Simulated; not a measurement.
System: CaTiO3 (Pnma, No. 62). Method: r²SCAN+rVV10 (plane waves, PAW).

Settings: plane-wave cutoff 560 eV, 6×6×6 k mesh, Fermi–Dirac smearing 0.01 eV, no spin polarisation, scalar-relativistic PAW data made under PBE.

Cell (relaxed at this level):

Space group Pnma (No. 62); a = 5.437 Å, b = 7.606 Å, c = 5.349 Å, α = β = γ = 90.00°

| atom | site | symmetry | x | y | z |
|---|---|---|---|---|---|
| Ca | 4c | .m. | 0.0421 | 0.7500 | 0.4914 |
| Ti | 4a | -1 | 0.0000 | 0.0000 | 0.0000 |
| O | 4c | .m. | 0.0189 | 0.2500 | 0.0773 |
| O | 8d | 1 | 0.2095 | 0.0405 | 0.7089 |

Problem. Predict the bulk modulus B0, band gap and pressure derivative B′ of the bulk modulus.

Solution. 
bulk modulus B0: 195 GPa
band gap: 2.84 eV (direct)
pressure derivative B′ of the bulk modulus: 4.2

Note: the relaxation could not lower the start's symmetry, so the cell can be a saddle point above a distorted one; the bulk modulus comes from volumes at which shape and atoms were relaxed.

Computed values are for the static lattice.
